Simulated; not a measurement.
Step 2 of the relaxation of H on the O site in alpha Ga2O3, charge +1: positions (Å) and forces (eV/Å). Level of theory: PBE, PAW (plane waves to 420 eV). 2×2×2 Γ-centred k-points, no spin polarisation. The relaxation began from host sites, with small random moves. Other starts of this defect can end lower.

```
120
Lattice="10.1157 0.0000 0.0000 -5.0578 8.7604 0.0000 0.0000 0.0000 13.6234" Properties=species:S:1:pos:R:3:forces:R:3 pbc="T T T"
Ga     0.0453    -0.0671     1.9457    0.1592   -0.1568   -0.7703
Ga     0.0672    -0.0998     4.9165   -0.2449    0.0233    0.5058
Ga    -0.0085     0.0013     8.7712    0.0912   -0.0282    0.1583
Ga     0.0046    -0.0033    11.6600   -0.0897    0.0166   -0.1350
Ga    -0.0224     2.9039     0.2840    0.4022    0.3966   -0.0189
Ga     0.0189     2.9566     4.2821    0.0553    0.2378    0.0500
Ga    -0.0110     2.9313     7.1269    0.0626    0.0066    0.3157
Ga     0.0077     2.9195    11.0375   -0.0762    0.0206   -0.0351
Ga     2.5632     1.5024     2.5454   -0.1666   -0.3026    0.3003
Ga     2.5319     1.4594     6.5158    0.0531    0.1493    0.1096
Ga     2.5299     1.4617     9.3959   -0.0435   -0.0936    0.0202
Ga     2.5119     1.4603    13.3185    0.2268    0.0004   -0.3827
H     -0.8341     1.5152     3.3172   -0.0845    0.0138    0.1429
O     -1.7616     3.0479    10.2203    0.0361   -0.0341    0.0088
O     -0.7632     1.5921    12.5112   -0.0166   -0.0799   -0.0796
O     -1.5051     2.9228     5.6687   -0.0566    0.0380   -0.2307
O      1.4986    -0.0038     3.4227   -0.3599    0.5967   -0.3253
O      0.7624     1.3291    10.2175    0.0044   -0.0508    0.0017
O      0.7491     1.5634     5.6650   -0.1736   -0.0241   -0.4053
O     -0.7689     4.2468    12.4874    0.0758   -0.0359    0.0496
O      1.7589     0.1384     7.9473    0.0059   -0.0715   -0.0739
O      1.0096     1.4730     1.1514   -0.5768   -0.4338    0.4201
O      1.5318     2.9223    12.4797   -0.0508   -0.1035    0.1563
O      0.8015     4.2697     5.7112   -0.1747   -0.3464   -0.3510
O      3.2810     0.1273     1.1408   -0.0235    0.0507    0.0479
O      1.7563     2.7896     7.9380   -0.0261   -0.1087   -0.0854
O      3.5231     0.0014    10.2223    0.0019   -0.0218   -0.0248
O      1.7726     3.0352     3.4204   -0.3424    0.0743    0.0939
O      4.0622     1.4548     7.9432   -0.0192   -0.0066   -0.0002
O      3.2936     2.7936     1.1375    0.0158    0.0090   -0.0409
Ga    -2.5194     4.3671     1.9118   -0.3593    0.3300    0.4880
Ga    -2.5135     4.4308     4.8586   -0.2194   -0.4939   -0.1680
Ga    -2.5251     4.3674     8.7860   -0.0636    0.0870   -0.0115
Ga    -2.5212     4.3757    11.6503   -0.0859    0.0488   -0.0083
Ga    -2.5148     7.2912     0.2937    0.0798   -0.0774   -0.2467
Ga    -2.5294     7.3122     4.2321    0.3171   -0.4011    0.0834
Ga    -2.5158     7.2917     7.1557   -0.0509    0.0501    0.0231
Ga    -2.5331     7.2987    11.0496    0.0960   -0.0613   -0.1288
Ga    -0.0088     5.8364     2.5764    0.0888    0.0006   -0.1418
Ga     0.0012     5.8460     6.5223    0.0025    0.0478    0.1124
Ga    -0.0020     5.8418     9.4008    0.0773    0.0712    0.0295
Ga     0.0071     5.8340    13.3186    0.0889   -0.0177   -0.1188
O     -3.2952     5.7081     3.4176   -0.0469    0.0829   -0.1066
O     -4.2890     7.4283    10.2204   -0.0545    0.0845   -0.0233
O     -3.2937     5.9675    12.4768    0.0048    0.0083    0.0719
O     -4.0274     7.2478     5.7040   -0.1601    0.1079   -0.0862
O     -0.9984     4.3908     3.4034    0.0815   -0.3216    0.2096
O     -1.7558     5.7070    10.2144   -0.0900    0.0002    0.0527
O     -1.7558     5.9866     5.6772    0.2420    0.0624    0.1378
O     -3.3004     8.6256    12.4885    0.0614    0.0527    0.1649
O     -0.7692     4.5202     7.9481    0.0300   -0.0370   -0.0627
O     -1.5314     5.8372     1.1299    0.0306    0.0291    0.0459
O     -0.9856     7.2938    12.4800   -0.1160    0.0035    0.1637
O     -1.7839     8.6280     5.6806    0.0317   -0.0317   -0.1161
O      0.7637     4.5123     1.1433    0.0156   -0.1583   -0.0655
O     -0.7550     7.1733     7.9566   -0.0591   -0.0307   -0.1030
O      0.9930     4.3784    10.2117    0.0518    0.0241    0.0069
O     -0.7675     7.4359     3.4104   -0.0282    0.0539   -0.0187
O      1.5377     5.8477     7.9476   -0.0142   -0.0488   -0.0136
O      0.7686     7.1640     1.1382    0.0064    0.0961    0.0506
Ga     5.0414    -0.0078     1.9495   -0.1201   -0.1821    0.0249
Ga     5.0284     0.0043     4.8682    0.0986    0.1061   -0.0037
Ga     5.0644     0.0059     8.7804   -0.0585   -0.0297    0.0983
Ga     5.0541     0.0022    11.6611   -0.0121   -0.0469   -0.0819
Ga     5.0507     2.9268     0.2850   -0.0229    0.0705   -0.0866
Ga     5.0685     2.9261     4.2380    0.0050   -0.0204    0.1022
Ga     5.0662     2.9037     7.1177    0.1281   -0.0109    0.0892
Ga     5.0508     2.9184    11.0390    0.0323    0.0211   -0.0739
Ga     7.5130     1.4395     2.5334    0.0024    0.4281   -0.1121
Ga     7.6193     1.4269     6.4974   -0.5231    0.7240    0.3100
Ga     7.5790     1.4556     9.3897    0.0742    0.0713   -0.0036
Ga     7.5813     1.4581    13.3099   -0.0925    0.0938   -0.4469
O      4.3006     1.3260     3.4055   -0.0125   -0.0653   -0.0708
O      3.2875     3.0480    10.2153    0.0358    0.0629    0.0076
O      4.2827     1.5911    12.4851   -0.0616    0.0588    0.0994
O      3.5381     2.9172     5.6736   -0.1414   -0.0054   -0.0063
O      6.5969    -0.0346     3.3891    0.0443    0.4883   -0.1287
O      5.8265     1.3276    10.2167   -0.0783    0.0168    0.0338
O      5.8300     1.5859     5.6727    0.1311   -0.1132    0.0247
O      4.2863     4.2445    12.4817   -0.0123   -0.0254    0.0559
O      6.8209     0.1280     7.9501    0.1286   -0.0024   -0.1397
O      6.0228     1.4488     1.1011    0.3395   -0.0455    0.3573
O      6.5957     2.9199    12.4902   -0.0266   -0.0191    0.0658
O      5.8340     4.2358     5.6821    0.0901    0.0559   -0.0796
O      8.3497     0.1566     1.1305    0.5593    0.0831    0.6748
O      6.8315     2.7878     7.9465   -0.0188   -0.1241   -0.0932
O      8.5855     0.0005    10.2173    0.0101    0.0253    0.0125
O      6.8220     3.0337     3.4162    0.2580   -0.1016   -0.3008
O      9.1189     1.4590     7.9400    0.0326    0.0198   -0.0356
O      8.3689     2.8058     1.1452   -0.2512   -0.5439    0.0551
Ga     2.5381     4.3944     1.9493   -0.1527    0.0825    0.0088
Ga     2.5488     4.3929     4.8618    0.1163   -0.1443   -0.0318
Ga     2.5282     4.3779     8.7695   -0.0091    0.0479    0.0553
Ga     2.5221     4.3823    11.6498    0.0362    0.0478   -0.0160
Ga     2.5311     7.3153     0.2976   -0.1585   -0.3337   -0.2054
Ga     2.4700     7.2883     4.2190    0.5156   -0.1230    0.3120
Ga     2.5244     7.2990     7.1169    0.0900   -0.1263    0.2275
Ga     2.5306     7.2978    11.0350   -0.0074    0.0070    0.0290
Ga     5.0527     5.8523     2.5846    0.2971   -0.5907   -0.1476
Ga     5.0609     5.8067     6.5271   -0.0009   -0.0568    0.1821
Ga     5.0651     5.8396     9.3927   -0.0651   -0.0269    0.0921
Ga     5.0555     5.8263    13.3008    0.0589    0.0689   -0.0948
O      1.7606     5.6903     3.4075   -0.0148    0.0831    0.0106
O      0.7729     7.4369    10.2205   -0.0733   -0.0285   -0.0338
O      1.7730     5.9748    12.4946   -0.0655   -0.0401    0.0039
O      0.9937     7.3091     5.6811    0.0686    0.0176   -0.1384
O      4.0645     4.3863     3.4033   -0.0467    0.0228    0.0367
O      3.2932     5.7067    10.2150    0.0608   -0.0146   -0.0130
O      3.3167     5.9829     5.6687   -0.1108    0.1830   -0.0588
O      1.7568     8.6280    12.4868    0.1475    0.0468    0.1273
O      4.2938     4.4917     7.9614    0.0734    0.1339   -0.1756
O      3.5385     5.8598     1.1420   -0.1235    0.0446    0.0869
O      4.0597     7.3072    12.4963    0.0384   -0.0113    0.0515
O      3.2959     8.6608     5.6636    0.6785   -0.4722   -0.7589
O      5.8083     4.5161     1.1370    0.1799   -0.2342    0.0054
O      4.2975     7.1669     7.9418   -0.1092   -0.0015   -0.1223
O      6.0502     4.3809    10.2222    0.0522   -0.0819    0.0176
O      4.3137     7.4634     3.4066   -0.3768    0.6812    0.1989
O      6.5981     5.8368     7.9579   -0.0409   -0.0715   -0.0059
O      5.8490     7.1138     1.1120   -0.2173    0.6024    0.3663
```

The cell's energy here lies 0.38 eV above the relaxed end, reached after 7 steps.
